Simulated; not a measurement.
Consider this model of liquid or glassy (it is in mid-quench) Si$_{24}$O$_{48}$H$_{2}$. The frame is taken from the quench, at a set temperature of 2537 K (mean kinetic temperature of the ramp that ends there 3128 K), run with the CHGNet potential and a short-range wall. O atoms were pushed apart under 1.9 Å during the dynamics, to hinder bonds among them. The volume is set by the preparation, not predicted. It is a model cell: composition and starting density were chosen by hand, and all elements were melted together. Formal charges leave 2 electrons over. The stretch lasted under a few ps.

```
HO24Si12
1.0
   10.31783     0.00000     0.00000
    0.00000    10.31783     0.00000
    0.00000     0.00000    10.31783
Si O H
24 48 2
Direct
  0.64606   0.99500   0.55829
  0.36258   0.10782   0.58313
  0.56841   0.97638   0.81667
  0.14820   0.57534   0.13322
  0.52376   0.90862   0.22056
  0.30066   0.01042   0.80264
  0.16759   0.36284   0.77718
  0.92227   0.70682   0.48168
  0.95813   0.52021   0.95466
  0.36690   0.52546   0.60810
  0.76085   0.33417   0.15388
  0.70094   0.84658   0.98034
  0.20944   0.29405   0.06980
  0.50303   0.21074   0.22379
  0.93478   0.00413   0.49271
  0.29073   0.32512   0.51024
  0.86869   0.75129   0.79520
  0.32708   0.77789   0.00173
  0.13955   0.56267   0.44253
  0.91504   0.21868   0.00013
  0.52465   0.70622   0.83013
  0.57603   0.46380   0.33952
  0.64438   0.72255   0.47464
  0.01328   0.15531   0.72731
  0.43578   0.06064   0.87292
  0.98601   0.59655   0.11036
  0.79512   0.67667   0.39887
  0.05855   0.22099   0.03658
  0.85038   0.85480   0.90971
  0.89384   0.78187   0.62607
  0.01404   0.12745   0.41568
  0.84635   0.38727   0.01975
  0.06784   0.29879   0.68605
  0.33831   0.21385   0.14850
  0.44150   0.66657   0.97321
  0.78942   0.39845   0.29713
  0.67739   0.71934   0.87369
  0.99931   0.58577   0.51200
  0.97032   0.86843   0.43490
  0.24942   0.17934   0.48178
  0.49531   0.05440   0.25843
  0.94112   0.03553   0.65832
  0.35098   0.89747   0.11035
  0.68617   0.99410   0.92196
  0.89603   0.16071   0.83688
  0.47075   0.83688   0.78360
  0.58244   0.58177   0.44893
  0.26679   0.85956   0.87268
  0.20746   0.67571   0.04451
  0.61397   0.30839   0.12471
  0.18012   0.09556   0.76557
  0.65535   0.85072   0.13665
  0.55045   0.55096   0.19357
  0.14652   0.40721   0.48191
  0.55958   0.82496   0.35635
  0.52524   0.07829   0.51250
  0.66833   0.05201   0.71441
  0.04003   0.43475   0.88064
  0.16086   0.55963   0.28223
  0.48571   0.55449   0.71733
  0.53956   0.29078   0.34725
  0.36799   0.25426   0.63905
  0.27066   0.65814   0.54704
  0.25660   0.30017   0.89897
  0.83041   0.17667   0.13216
  0.88353   0.60772   0.83673
  0.24965   0.48000   0.70373
  0.62596   0.84277   0.58519
  0.37649   0.44675   0.47592
  0.76711   0.02089   0.46761
  0.33903   0.97122   0.64267
  0.15982   0.43172   0.09310
  0.59494   0.51057   0.10168
  0.12889   0.16196   0.41808
```

These are PBE, scalar-relativistic without spin-orbit coupling (plane waves to 420 eV, PAW) values and carry that method's errors. Sampling: the zone centre alone; Fermi-Dirac width 0.1 eV; no spin polarisation.

Question: What static pressure (without the ions' kinetic part) does the frame have on this sampling and cutoff?

Answer: -0.61 GPa

Question: Which atoms bear the largest forces, and how large is the r.m.s. force component?

Answer: Si9 (9.99 eV/Å along [-0.63, 0.48, 0.62]), O58 (9.63 eV/Å along [0.67, -0.48, -0.57]), Si8 (8.59 eV/Å along [-0.34, 0.94, 0.06]), Si10 (8.13 eV/Å along [-0.05, 0.89, 0.45]), Si21 (7.47 eV/Å along [-0.28, -0.96, 0.05]), Si7 (7.15 eV/Å along [0.38, 0.49, 0.78]), Si13 (6.72 eV/Å along [0.32, -0.73, -0.61]), Si2 (5.69 eV/Å along [0.70, 0.06, -0.71]). The r.m.s. component is 2.47 eV/Å.
